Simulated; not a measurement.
MnGe, pressure series

Consider MnGe (space group P2_13, No. 198; a = 4.680 Å; ferromagnetic; a cell from a computed database, its experimental status unchecked).

Cell and atoms are relaxed at each pressure.

The values are results of PBEsol/PAW, scalar-relativistic without spin-orbit coupling, earlier PAW set, not measurements.

Notes on the quantities. enthalpy: H = E + PV relative to the base's energy.

| variant | largest site moment | lattice parameter a | enthalpy |
|---|---|---|---|
| base | 1.89 μB | 4.680 Å | – |
| pressure −2 GPa | 1.96 μB | 4.702 Å | -0.16 eV/atom |
| pressure −1 GPa | 1.93 μB | 4.691 Å | -0.08 eV/atom |
| pressure 0.3 GPa | 1.88 μB | 4.676 Å | +0.02 eV/atom |
| pressure 0.7 GPa | 1.87 μB | 4.672 Å | +0.06 eV/atom |
| pressure 1.5 GPa | 1.83 μB | 4.663 Å | +0.12 eV/atom |
| pressure 3 GPa | 1.74 μB | 4.645 Å | +0.24 eV/atom |
| pressure 5 GPa | 1.07 μB | 4.600 Å | +0.39 eV/atom |
| pressure 7.5 GPa | 1.04 μB | 4.581 Å | +0.58 eV/atom |
| pressure 10 GPa | 1.02 μB | 4.564 Å | +0.77 eV/atom |

The magnetic state is the one reached from the starting moments; the real material's order can differ, and small cells can't hold many antiferromagnetic ones. Load acts through the strain it causes; cell and atoms are relaxed under it. No phonon test of stability was made. No other phases were tried under pressure.
